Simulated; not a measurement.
The parent structure is SnS in the GeS type structure (space group Pnma, No. 62; a = 11.184 Å, b = 3.957 Å, c = 4.441 Å; layered, stacked along the Cartesian x axis).

The change: cell and atoms relaxed at a pressure of 0.9 GPa.

All numbers come from Kohn–Sham DFT with the r2SCAN+rVV10 functional, run with PAW and 500 eV plane waves, spin-orbit coupling left out.

Base, band edges from the VBM (valence, conduction): R -1.71, 2.84; S -1.31, 1.85; T -1.51, 3.00; Y -1.13, 1.51; U -0.02, 1.72; X -0.69, 2.76; Z -0.03, 1.74; Γ -0.49, 1.23 eV.

Give the band edges at the high-symmetry points of the new zone, measured from its valence-band maximum.


```tsv
point	valence edge (eV)	conduction edge (eV)
Γ	-0.63	1.07
X	-0.81	2.71
S	-1.37	1.79
Y	-1.23	1.37
Z	-0.07	1.64
U	-0.05	1.58
R	-1.86	2.73
T	-1.68	2.91
```

The gap is 0.92 eV, indirect, Γ–Z (83 % along) → Y–Γ (33 % along).

Load acts through the strain it causes; cell and atoms are relaxed under it. Stability against distortions was not tested.
